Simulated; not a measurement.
## By hand: formation energy of InSb (wurtzite, P6₃mc) from the elements

Consider the formation energy of InSb (wurtzite, P6₃mc) from the elements. Reaction: Sb (R-3m) + In (I4/mmm) → InSb (wurtzite). A negative value means that the right-hand side lies lower. The value is per atom of the solid.

InSb (wurtzite, P6₃mc), 4 atoms in the cell; this is a structure built by hand that this text hasn't matched to a measured one. Conventional cell: a = b = 4.6144 Å, c = 7.6044 Å, α = β = 90.00°, γ = 120.00°.

The program with PAW potentials; structures come from PBE+D3(BJ) relaxations, nuclei static, no net charge. The program runs with its PAW set soft_1. Other levels take these structures. The lattices are those relaxed with PBE+D3(BJ), so at other levels the solids can be strained, which adds to the spread. A dispersion term (D3(BJ), or D4 for r2SCAN) was computed beside these levels and is taken off wherever the name lacks it. Space groups of crystals are read within 0.01 Å. The runs are scalar-relativistic, without spin-orbit coupling.

Total energies of the cells in eV, at zero smearing width. They compare only within one column; the weights balance every element.

```csv
cell,atoms,weight,PBE,RPBE
InSb (wurtzite),4,+1,-24165.41128,-24199.73289
Sb (R-3m),2,−1,-12969.12042,-12986.48112
In (I4/mmm),1,−2,-5597.90475,-5606.31209
```

PBE: (-24165.41128) − (-12969.12042) − 2 × (-5597.90475) = -0.481 eV; dividing by 4 atoms gives -0.12 eV/atom.

RPBE: (-24199.73289) − (-12986.48112) − 2 × (-5606.31209) = -0.628 eV; dividing by 4 atoms gives -0.16 eV/atom.

What follows from the PBE value: A formula unit of InSb has 2 atoms, so it forms with -0.1203 × 2 = -0.241 eV, or -23.3 kJ/mol at 96.485 kJ/mol per eV.
